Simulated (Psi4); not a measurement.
Psi4 1.11, unrestricted TPSS/def2-svp: trans-1,3,3,3-tetrafluoropropene anion (F/C=C/C(F)(F)F), charge -1, multiplicity 2, 9 atoms. The geometry is a generated start, not checked to be a minimum at this level.

```yaml
task: energy
method: tpss
basis: def2-svp
memory: 3 GB
maxiter: 100
keys_of_the_molecule_block: symmetry c1
scf_type: df (default)
e_convergence: 1e-06 (default)
d_convergence: 1e-06 (default)
dft_radial_points: 75 (default)
dft_spherical_points: 302 (default)
basis_functions: 108
grid_points: 192789
```

```xyz
9

F      2.5794    -0.0212     0.0498
C      1.3203     0.3363    -0.1562
C      0.3137    -0.4251     0.2362
C     -1.1121    -0.0432     0.0033
F     -1.7533    -0.9508    -0.7491
F     -1.7971     0.0454     1.1531
F     -1.2455     1.1351    -0.6177
H      1.2321     1.2876    -0.6654
H      0.4624    -1.3642     0.7460
```

Charge -1 and multiplicity 2 are set for this test and not shown to be the ground state.

With the defaults (diis = true, scf_initial_accelerator = adiis, damping_percentage = 0, diis_max_vecs = 10, guess = auto, which took SAD, level_shift = 0, level_shift_cutoff = 0.01, diis_start = 1) it converges in 11 SCF iterations. One run each on 2 threads, with these changes:
- guess = huckel
- diis_max_vecs = 20
- diis_start = 4
- guess = modhuckel
- level_shift = 0.5, level_shift_cutoff = 0.001
- diis = false, scf_initial_accelerator = none, damping_percentage = 60
- scf_initial_accelerator = none
- damping_percentage = 20
- diis_max_vecs = 3

Problem. Which of these changes keep the SCF from converging, or lead it to another solution?

Solution. No convergence: diis = false, scf_initial_accelerator = none, damping_percentage = 60 (the run ends without SCF convergence in 100 iterations). The rest reach the solution of the defaults.

```
setting                                                                SCF iterations             end
---------------------------------------------------------------------  --------------  --------------
level_shift = 0.5, level_shift_cutoff = 0.001                                      10   same solution
the defaults                                                                       11   same solution
diis_max_vecs = 20                                                                 11   same solution
scf_initial_accelerator = none                                                     11   same solution
guess = modhuckel                                                                  12   same solution
guess = huckel                                                                     12   same solution
diis_max_vecs = 3                                                                  15   same solution
diis_start = 4                                                                     17   same solution
damping_percentage = 20                                                            21   same solution
diis = false, scf_initial_accelerator = none, damping_percentage = 60             100  no convergence
```
